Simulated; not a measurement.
```
Mg2Ge
1.0
    0.00000     3.18342     3.18342
    3.18342     0.00000     3.18342
    3.18342     3.18342     0.00000
Mg Ge
2 1
Direct
  0.75000   0.75000   0.75000
  0.25000   0.25000   0.25000
  0.00000   0.00000   0.00000
```

Levels: band masses from the program with r2SCAN with spin-orbit coupling, rigid bands; dielectric response from PBE run with an electronic-structure code.

Q: How strongly do carriers couple to polar optical modes here, and what mobility does that allow at 300 K?

A: electrons: mass 0.27 mₑ, α = 0.20, about 800 cm²/(V·s) by the iterated Boltzmann equation for weak coupling; holes: mass 0.45 mₑ, α = 0.26, about 370 cm²/(V·s) by the iterated Boltzmann equation for weak coupling (ε∞ 16.9, static ε 25, LO 31 meV).

Model: isotropic Fröhlich coupling of one parabolic band to one effective longitudinal optical (LO) phonon, from the dielectric constants and phonon modes at the zone centre, chosen so that α equals the sum over the polar modes. Acoustic, nonpolar, intervalley and impurity scattering are left out, and they lower the mobility further; with several valleys or bands the averaged mass is a rough stand-in. Semilocal functionals tend to overestimate ε∞, which makes α low and the mobility high.
